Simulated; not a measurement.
Functionals compared on the (101) surface of tetragonal SrTiO3 in its 1x1 cell (cut with top plane Ti, bottom plane Ti), relaxed from an ideal cut (the real face may reconstruct), outermost plane spacing 1.04 Å in the ideal cut (one of several cuts of this face), with 1 Ti a cell over the bulk's ratio, in the program (plane waves, PAW). The structure was relaxed with PBE; the other rows are single points on it, each with its references at the same level. Cutoff 420 eV (500 eV for r2SCAN).

Slab: 26 atoms, O15Sr5Ti6, 11.4 Å thick at the start; k 5x5x1, smearing 0.025 eV, dipole-corrected; all atoms relaxed; held to the start's symmetry, so lower structures may exist; no spin (no spin-polarised run to compare, though such a face may carry moments), no spin-orbit, no U. The slab shows no gap over 0.04 eV on its mesh. These notes are the PBE run's. The ionisation potential is the depth of the bulk valence edge below the vacuum level, lined up by the potential in the slab's middle, not that of the slab's highest filled state.

| functional | work function of the top face (eV) | ionisation potential (eV) | rough cost of the single point |
|---|---|---|---|
| PBE | 3.39 | 6.60 | – |
| LDA | 3.55 | 6.67 | roughly 90 core-seconds |
| PBEsol | 3.41 | 6.58 | about 90 core-seconds (a rough figure) |
| RPBE | 3.29 | 6.53 | about 100 core-seconds (a rough figure) |
| r2SCAN | 3.57 | 7.15 | around 3 core-minutes (rough) |

The program is a code for electronic structure.
